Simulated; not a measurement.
A bare Ru wire along [0001], 31 atoms a period, stretched and compressed along its axis from its relaxed period of 4.212 Å, atoms relaxed at each length.

Level of theory: PBE (plane waves to 420 eV, PAW). Mesh 1×1×14. No spin polarisation, so a magnetic state wasn't tested. Isolated but for its images some 11 Å away. An idealised model, cut from the bulk lattice. Only distortions within the start's symmetry and period were free. Buckling under compression is shut out by symmetry and the short period. Energies are free energies at a Fermi–Dirac width of 0.05 eV, from the unstrained cell.

| strain (%) | energy (meV a period) | axial force (nN) |
|---|---|---|
| -3.0 | +469 | -11.96 |
| -1.5 | +116 | -5.96 |
| 0.0 | 0 | 0.00 |
| +1.5 | +112 | +5.65 |
| +3.0 | +442 | +10.99 |
| +6.0 | +1690 | +20.35 |

The slope of the force at zero strain is 390 nN.
